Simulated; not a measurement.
**Pressure series in SnO2**

Consider SnO2 in the rutile structure (space group P4_2/mnm, No. 136).

```cif
data_O4Sn2
_chemical_formula_sum 'Sn2 O4'
_space_group_name_H-M_alt 'P 1'
_space_group_IT_number 1
_cell_length_a 4.76916
_cell_length_b 4.76916
_cell_length_c 3.21202
_cell_angle_alpha 90.000
_cell_angle_beta 90.000
_cell_angle_gamma 90.000
loop_
_space_group_symop_operation_xyz
  'x, y, z'
loop_
_atom_site_label
_atom_site_type_symbol
_atom_site_fract_x
_atom_site_fract_y
_atom_site_fract_z
_atom_site_occupancy
Sn1 Sn 0.00000 0.00000 0.00000 1
Sn2 Sn 0.50000 0.50000 0.50000 1
O1 O 0.80628 0.80628 0.50000 1
O2 O 0.19372 0.19372 0.50000 1
O3 O 0.30628 0.69372 0.00000 1
O4 O 0.69372 0.30628 0.00000 1
```

Cell and atoms are relaxed at each pressure.

Calculations: plane-wave PAW DFT at the PBEsol level (unnamed code 420 eV), without spin-orbit coupling.

Notes on the quantities. enthalpy: H = E + PV relative to the base's energy.

```tsv
variant	electron mass	enthalpy	lattice parameter a
base	0.17 mₑ along c, 0.19 mₑ across (at Γ)	–	4.769 Å
pressure −2 GPa	0.16 mₑ along c, 0.18 mₑ across (at Γ)	-0.15 eV/atom	4.791 Å
pressure −1 GPa	0.17 mₑ along c, 0.18 mₑ across (at Γ)	-0.08 eV/atom	4.780 Å
pressure 0.3 GPa	0.17 mₑ along c, 0.19 mₑ across (at Γ)	+0.02 eV/atom	4.766 Å
pressure 0.7 GPa	0.17 mₑ along c, 0.19 mₑ across (at Γ)	+0.05 eV/atom	4.762 Å
pressure 1.5 GPa	0.17 mₑ along c, 0.19 mₑ across (at Γ)	+0.11 eV/atom	4.754 Å
pressure 3 GPa	0.17 mₑ along c, 0.20 mₑ across (at Γ)	+0.23 eV/atom	4.739 Å
pressure 5 GPa	0.18 mₑ along c, 0.20 mₑ across (at Γ)	+0.38 eV/atom	4.720 Å
pressure 7.5 GPa	0.18 mₑ along c, 0.21 mₑ across (at Γ)	+0.56 eV/atom	4.698 Å
pressure 10 GPa	0.19 mₑ along c, 0.21 mₑ across (at Γ)	+0.74 eV/atom	4.677 Å
```

The levels and masses belong to the bands next to the band gap. Load acts through the strain it causes; cell and atoms are relaxed under it. Masses are band curvatures over ±0.01 Å⁻¹ around the edge. No phonon test of stability was made. Competing high-pressure phases were not computed. The base started in Imma and relaxed to P4_2/mnm at this level.
